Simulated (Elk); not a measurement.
A self-consistent single point of CaI2 (P-3m1, 3 atoms in the cell) with Elk.

Level of theory: PBEsol, all-electron FP-LAPW, Elk's shipped species files, APW+lo basis with extra local orbitals run with Elk.

The change in words: lattice scaled by 0.98. Reference geometry:
```yaml
crystal:
  lattice:
    - [4.52897, 0.00000, 0.00000]
    - [-2.26449, 3.92220, 0.00000]
    - [0.00000, 0.00000, 7.20983]
  atoms:
    - { symbol: Ca, position: [0.00000, 0.00000, 0.00000] }
    - { symbol: I, position: [0.33333, 0.66667, 0.24430] }
    - { symbol: I, position: [0.66667, 0.33333, 0.75570] }
```

Reference input (self-consistent single point, DFT, PBEsol, all-electron FP-LAPW, Elk's shipped species files, APW+lo basis with extra local orbitals): xctype = 22; rgkmax = 7.5; stype = 0; swidth = 0.0001 Ha; ngridk = 5 5 3; gmaxvr = 14 1/bohr; nxlo = 2; lorbcnd = true; lmaxi = 2. This run's input differs from it in these lines:

```diff
@@ -28,5 +28,5 @@
 avec
-    8.5585128470    0.0000000185    0.0000000000
-   -4.2792564395    7.4118895349    0.0000000000
-    0.0000000000    0.0000000000   13.6246041051
+    8.3873430335   -0.0000003818    0.0000000000
+   -4.1936711861    7.2636523282    0.0000000000
+    0.0000000000    0.0000000000   13.3521112671
```

Log, with long lists cut:

```
│ Self-consistent loop started │
│ Loop number : 1 │
 total energy                :     -14923.0837704
│ Loop number : 2 │
 total energy                :     -14923.0117300
RMS change in Kohn-Sham potential (target) :   0.1887276976     (  0.1000000000E-05)
Absolute change in total energy (target)   :   0.7204042984E-01 (  0.1000000000E-03)
│ Loop number : 3 │
 total energy                :     -14922.0283845
RMS change in Kohn-Sham potential (target) :   0.1737490091     (  0.1000000000E-05)
Absolute change in total energy (target)   :    1.001355517     (  0.1000000000E-03)
│ Loop number : 4 │
   [... lines left out ...]
Absolute change in total energy (target)   :   0.1010722512E-02 (  0.1000000000E-03)
│ Loop number : 13 │
 total energy                :     -14912.0605050
RMS change in Kohn-Sham potential (target) :   0.2885178469E-06 (  0.1000000000E-05)
Absolute change in total energy (target)   :   0.2687248871E-03 (  0.1000000000E-03)
│ Loop number : 14 │
 total energy                :     -14912.0605057
RMS change in Kohn-Sham potential (target) :   0.1059366301E-06 (  0.1000000000E-05)
Absolute change in total energy (target)   :   0.6646840848E-04 (  0.1000000000E-03)
Convergence targets achieved

│ Loop number : 15 │

Energies :
 Fermi                       :     0.598557369725E-01
 total energy                :     -14912.0605023

Density of states at Fermi energy :   0.8407178899E-05
 (states/Hartree/unit cell)

Estimated indirect band gap :   0.1303767248
 from k-point      1 to k-point      3
Estimated direct band gap   :   0.1536151982
 at k-point      1

Charges :
 core                        :    82.00000000
 valence                     :    44.00000000
 interstitial                :    5.885484873
 muffin-tins (core leakage)
  species :    1 (Ca)
   atom    1                 :    18.15391175     (  0.1957690188E-07)
  species :    2 (I)
   atom    1                 :    50.98030169     (  0.2034784448E-03)
   atom    2                 :    50.98030169     (  0.2034784448E-03)
 total in muffin-tins        :    120.1145151
 total calculated charge     :    125.9982504
 total charge                :    126.0000000
 error                       :   0.1749646584E-02

│ Self-consistent loop stopped │
```

The run converged in 15 iterations. The count includes the last loop, which Elk runs after its targets are met. Against the reference run the total energy goes down by 2.7 meV/atom and the gap on the mesh goes from 3.624 to 3.548 eV.

The starting cell comes from a database of computed structures (which also holds hypothetical and non-ambient phases and stackings), without a prior relaxation at this level. For this run, on top of that: lattice scaled by 0.98. Spin-orbit coupling is off. Values depend on the basis (sphere radii, cutoffs, local orbitals), which need not be converged.
